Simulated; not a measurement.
**LaRh3B2, element substitutions**

Take LaRh3B2 (space group P6/mmm, No. 191; a = 5.4424 Å, c = 3.1240 Å) as the base.

Each row replaces one element on all its sites; cell and atoms are relaxed.

Calculations: PBEsol, spin-orbit coupling left out.

```json
[
 {"variant": "base", "volume per atom": "13.36 Å³", "c/a ratio": "0.574"},
 {"variant": "B → Li", "volume per atom": "15.99 Å³", "c/a ratio": "0.767"},
 {"variant": "Rh → Ir", "volume per atom": "13.65 Å³", "c/a ratio": "0.563"},
 {"variant": "B → Tl", "volume per atom": "20.17 Å³", "c/a ratio": "0.737"}
]
```

Whether these cells are dynamically stable was not tested. As relaxed here, Li2LaRh3 and LaTl2Rh3 are hypothetical phases, not in the database extracts checked. All final runs are without spin polarisation. Li2LaRh3 and LaTl2Rh3 kept the space group P6/mmm and the parent's atomic sites on relaxing, but their cells changed shape markedly, with a much larger c/a ratio. Li2LaRh3 and LaTl2Rh3 have a high density of states at the Fermi level and may be magnetic at this level.
